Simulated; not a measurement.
**One hop of the C vacancy in 3C silicon carbide, charge state +2**

Defect migration in 3C silicon carbide: C vacancy, charge state +2. Calculation: PBE, PAW (plane waves to 420 eV).

Settings: 216 host sites, the relaxed PBE lattice, one k-point at (0.250, 0.250, 0.250), smearing 0.01 eV, spin-restricted, no image-charge correction. Static, classical nuclei. The charge state is imposed; whether it is stable for some Fermi level was not computed. Forms of the defect that were not tried may lie lower.

Barriers: single points on a 2×2×2 k-point mesh shifted by half a step at the bands' geometries.

```
Route                                      Start site over the lowest site run (eV)  Hop (Å)  Forward barrier (eV)  Backward barrier (eV)                 Neighbours at the start                  Neighbours at the saddle                        Saddle order  Forward, on the band's own sampling (eV)
-----------------------------------------  ----------------------------------------  -------  --------------------  ---------------------  --------------------------------------  ----------------------------------------  ----------------------------------  ----------------------------------------
a nearby C atom hops onto the vacant site                                      0.00     3.07                  5.09                   5.09  Si at 1.86, 2 Si at 1.90, Si at 1.93 Å  Si at 1.80, 2 Si at 2.21, 2 Si at 2.23 Å  not checked, on a symmetry element                                      5.04
```

Paths come from climbing-image nudged elastic band runs.  A band can be held on a symmetry element, so unchecked saddle points there may be too high.
